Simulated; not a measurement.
# CsCl-type CoAl: properties by level of theory

Reference values: lattice constant a 2.861 Å (measured, room temperature, not corrected to a static lattice; as tabulated in Yamada et al. (2019), arXiv:1910.09660); bulk modulus 162 GPa (measured, room temperature, not corrected to a static lattice; as tabulated in Yamada et al. (2019), arXiv:1910.09660); formation enthalpy -0.537 ± 0.01 eV/atom (measured, 298 K, copied from a table, unchecked, no zero-point or thermal correction; as tabulated in Wang et al. (2021), doi:10.1038/s41598-021-94550-5).

```json
[
 {"level (code)": "BLYP", "equilibrium lattice constant a (Å)": "2.878", "bulk modulus (GPa)": "163", "cohesive energy (eV/atom)": "3.84", "band gap (eV)": "0.00", "formation enthalpy (eV/atom)": "-0.589"},
 {"level (code)": "revPBE", "equilibrium lattice constant a (Å)": "?", "bulk modulus (GPa)": "?", "cohesive energy (eV/atom)": "4.41", "band gap (eV)": "0.00", "formation enthalpy (eV/atom)": "?"},
 {"level (code)": "r²SCAN-D4", "equilibrium lattice constant a (Å)": "2.815", "bulk modulus (GPa)": "?", "cohesive energy (eV/atom)": "4.84", "band gap (eV)": "0.00", "formation enthalpy (eV/atom)": "-0.559"}
]
```

Complete the blanks.


- revPBE, equilibrium lattice constant a (Å): 2.868
- revPBE, bulk modulus (GPa): 171
- revPBE, formation enthalpy (eV/atom): -0.568
- r²SCAN-D4, bulk modulus (GPa): 203

Differences from the reference values (errors of the level alone only where the reference is corrected to a static lattice):

```
level      lattice constant a (%)  bulk modulus (%)  formation enthalpy (eV/atom)
---------  ----------------------  ----------------  ----------------------------
BLYP                        +0.59              +0.6                        -0.052
revPBE                      +0.24              +5.6                        -0.031
r²SCAN-D4                   -1.61               +25                        -0.022
```

Nearest: lattice constant a, not ranked (reference at room or unstated temperature); bulk modulus, not ranked (reference at room or unstated temperature); formation enthalpy, not ranked (one source).

Computed values are for a static lattice. A gap of zero means that the bands touch or overlap; how far they overlap is not shown. The crystal itself was run without spin with BLYP, revPBE, r²SCAN-D4; a magnetic state was not tried in these runs. Values are at the level's own relaxed cell, except BLYP's band gap, which is at the measured cell. Cutoffs differ between the levels. The program's density-functional and Hartree–Fock values are scalar-relativistic unless marked +SOC, with PAW data made under PBE.

The program's density-functional and Hartree–Fock values are scalar-relativistic unless marked +SOC, with PAW data made under PBE.

Differences are worked out from the printed values.

Free atoms are spin-polarised, in the lowest state found. For BLYP the Co atom was set up with one unpaired electron, for revPBE with three, as in the real atom's quartet ground state, so their cohesive energies refer to different atomic states. At levels without +SOC their spin–orbit coupling is left out.
